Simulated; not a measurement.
Consider a (11-20) superlattice of 7 layers of ZnS and 7 of CdS (both in the wurtzite type), in-plane lattice that of CdS; the cell holds Zn14S28Cd14 (ZnS held in this type, which need not be the stable form). Offsets are the edge of CdS less that of ZnS.

Levels used, each named beside its values: PBE (plane waves to 420 eV, PAW); HSE06 (plane waves to 420 eV, PAW). Geometries and values that name no level are of the first. Spin–orbit coupling is left out; PBE gaps are too small against experiment. Its k-point mesh 4×4×1, Fermi–Dirac width 0.01 eV. HSE06 ran on meshes of its own (3×3×6, 3×3×5); its edges and gaps are taken over the mesh and over extra points off it, mostly where PBE has its edges.

Problem. Predict its period, gap and band alignment.

Solution. 
```
Item                                                                                              Value
----------------------------------------------------------------------  -------------------------------
period                                                                                          27.48 Å
in-plane lattice vector                                                                         7.268 Å
strain of bulk ZnS held on this lattice, in plane and along the normal  +9.13 and +8.30 %, then -4.53 %
PBE gap of the superlattice over the mesh and listed points off it                              1.05 eV
valence offset, CdS less ZnS (PBE)                                                             -0.25 eV
conduction offset, CdS less ZnS (PBE)                                                          -0.13 eV
alignment (PBE)                                                                     type II (staggered)
valence offset, CdS less ZnS (HSE06 edges on the PBE line-up)                                  -0.23 eV
conduction offset, CdS less ZnS (HSE06 edges on the PBE line-up)                               -0.20 eV
alignment (HSE06 edges on the PBE line-up)                                          type II (staggered)
```
